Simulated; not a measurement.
Start of a relaxation of (InSb)5/(CdSe)11 zinc blende (110) superlattice on CdSe (CdSe held in this type, which need not be the stable form):

```yaml
crystal:
  lattice:
    - [4.38166, 0.00000, 0.00000]
    - [0.00000, 6.19481, 0.00000]
    - [0.00000, 0.00000, 36.31275]
  atoms:
    - { symbol: In, position: [0.00000, 0.00000, 0.00000] }
    - { symbol: Sb, position: [0.50000, 0.25000, 0.00000] }
    - { symbol: In, position: [0.50000, 0.50000, 0.06727] }
    - { symbol: Sb, position: [0.00000, 0.75000, 0.06727] }
    - { symbol: In, position: [0.00000, 0.00000, 0.13454] }
    - { symbol: Sb, position: [0.50000, 0.25000, 0.13454] }
    - { symbol: In, position: [0.50000, 0.50000, 0.20181] }
    - { symbol: Sb, position: [0.00000, 0.75000, 0.20181] }
    - { symbol: In, position: [0.00000, 0.00000, 0.26908] }
    - { symbol: Sb, position: [0.50000, 0.25000, 0.26908] }
    - { symbol: Cd, position: [0.50000, 0.50000, 0.33288] }
    - { symbol: Se, position: [0.00000, 0.75000, 0.33288] }
    - { symbol: Cd, position: [0.00000, 0.00000, 0.39321] }
    - { symbol: Se, position: [0.50000, 0.25000, 0.39321] }
    - { symbol: Cd, position: [0.50000, 0.50000, 0.45354] }
    - { symbol: Se, position: [0.00000, 0.75000, 0.45354] }
    - { symbol: Cd, position: [0.00000, 0.00000, 0.51387] }
    - { symbol: Se, position: [0.50000, 0.25000, 0.51387] }
    - { symbol: Cd, position: [0.50000, 0.50000, 0.57421] }
    - { symbol: Se, position: [0.00000, 0.75000, 0.57421] }
    - { symbol: Cd, position: [0.00000, 0.00000, 0.63454] }
    - { symbol: Se, position: [0.50000, 0.25000, 0.63454] }
    - { symbol: Cd, position: [0.50000, 0.50000, 0.69487] }
    - { symbol: Se, position: [0.00000, 0.75000, 0.69487] }
    - { symbol: Cd, position: [0.00000, 0.00000, 0.75520] }
    - { symbol: Se, position: [0.50000, 0.25000, 0.75520] }
    - { symbol: Cd, position: [0.50000, 0.50000, 0.81553] }
    - { symbol: Se, position: [0.00000, 0.75000, 0.81553] }
    - { symbol: Cd, position: [0.00000, 0.00000, 0.87587] }
    - { symbol: Se, position: [0.50000, 0.25000, 0.87587] }
    - { symbol: Cd, position: [0.50000, 0.50000, 0.93620] }
    - { symbol: Se, position: [0.00000, 0.75000, 0.93620] }
```

These are PBE (plane waves to 420 eV, PAW) values and carry that method's errors. Scalar-relativistic, without spin–orbit coupling. Its k-point mesh 7×5×1, Fermi–Dirac width 0.01 eV.

Held fixed: cell quantities a, b, angles; free forces relaxed under 0.02 eV/Å.

Task: What does it relax into, and how much energy is released?

Result: The energy falls by 0.471 eV, and the end has space group Pmm2, which the start had and the run cannot lower.

```yaml
crystal:
  lattice:
    - [4.38166, 0.00000, 0.00000]
    - [0.00000, 6.19481, 0.00000]
    - [0.00000, 0.00000, 36.48567]
  atoms:
    - { symbol: In, position: [0.00000, 0.96841, 0.99989] }
    - { symbol: Sb, position: [0.50000, 0.24271, 0.99784] }
    - { symbol: In, position: [0.50000, 0.45120, 0.06648] }
    - { symbol: Sb, position: [0.00000, 0.72909, 0.06654] }
    - { symbol: In, position: [0.00000, 0.95456, 0.13454] }
    - { symbol: Sb, position: [0.50000, 0.23115, 0.13454] }
    - { symbol: In, position: [0.50000, 0.45120, 0.20260] }
    - { symbol: Sb, position: [0.00000, 0.72909, 0.20254] }
    - { symbol: In, position: [0.00000, 0.96841, 0.26919] }
    - { symbol: Sb, position: [0.50000, 0.24271, 0.27123] }
    - { symbol: Cd, position: [0.50000, 0.50503, 0.33385] }
    - { symbol: Se, position: [0.00000, 0.75766, 0.33418] }
    - { symbol: Cd, position: [0.00000, 0.01655, 0.39410] }
    - { symbol: Se, position: [0.50000, 0.26397, 0.39482] }
    - { symbol: Cd, position: [0.50000, 0.51466, 0.45490] }
    - { symbol: Se, position: [0.00000, 0.76425, 0.45394] }
    - { symbol: Cd, position: [0.00000, 0.01348, 0.51427] }
    - { symbol: Se, position: [0.50000, 0.26349, 0.51458] }
    - { symbol: Cd, position: [0.50000, 0.51409, 0.57461] }
    - { symbol: Se, position: [0.00000, 0.76398, 0.57438] }
    - { symbol: Cd, position: [0.00000, 0.01357, 0.63454] }
    - { symbol: Se, position: [0.50000, 0.26360, 0.63454] }
    - { symbol: Cd, position: [0.50000, 0.51409, 0.69446] }
    - { symbol: Se, position: [0.00000, 0.76398, 0.69470] }
    - { symbol: Cd, position: [0.00000, 0.01348, 0.75481] }
    - { symbol: Se, position: [0.50000, 0.26349, 0.75450] }
    - { symbol: Cd, position: [0.50000, 0.51466, 0.81418] }
    - { symbol: Se, position: [0.00000, 0.76425, 0.81514] }
    - { symbol: Cd, position: [0.00000, 0.01655, 0.87497] }
    - { symbol: Se, position: [0.50000, 0.26397, 0.87426] }
    - { symbol: Cd, position: [0.50000, 0.50503, 0.93523] }
    - { symbol: Se, position: [0.00000, 0.75766, 0.93490] }
```
